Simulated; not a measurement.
(MgSe)9/(CdS)3 rock salt (001) superlattice on MgSe (CdS held in this type, which need not be the stable form)

A (001) superlattice of 9 layers of MgSe and 3 of CdS (both in the rock salt type), in-plane lattice that of MgSe; the cell holds Mg9Se9Cd3S3 (CdS held in this type, which need not be the stable form).

Calculation: PBE (plane waves to 420 eV, PAW). No spin–orbit coupling; PBE gaps are too small against experiment. Its k-point mesh 8×8×1, Fermi–Dirac width 0.01 eV.

| Item | Value |
|---|---|
| period | 33.03 Å |
| in-plane lattice vector | 3.895 Å |
| PBE gap of the superlattice over the mesh and listed points off it | 0.65 eV |

```
CELL_PARAMETERS angstrom
      3.89453     0.00000     0.00000
      0.00000     3.89453     0.00000
      0.00000     0.00000    33.03050
ATOMIC_POSITIONS crystal
  Mg 0.00000 0.00000 0.99776
  Se 0.50000 0.50000 0.00047
  Mg 0.50000 0.50000 0.08397
  Se 0.00000 0.00000 0.08279
  Mg 0.00000 0.00000 0.16625
  Se 0.50000 0.50000 0.16675
  Mg 0.50000 0.50000 0.25007
  Se 0.00000 0.00000 0.24990
  Mg 0.00000 0.00000 0.33333
  Se 0.50000 0.50000 0.33333
  Mg 0.50000 0.50000 0.41659
  Se 0.00000 0.00000 0.41677
  Mg 0.00000 0.00000 0.50042
  Se 0.50000 0.50000 0.49991
  Mg 0.50000 0.50000 0.58270
  Se 0.00000 0.00000 0.58387
  Mg 0.00000 0.00000 0.66891
  Se 0.50000 0.50000 0.66620
  Cd 0.50000 0.50000 0.75107
  S  0.00000 0.00000 0.74969
  Cd 0.00000 0.00000 0.83333
  S  0.50000 0.50000 0.83333
  Cd 0.50000 0.50000 0.91560
  S  0.00000 0.00000 0.91698
```
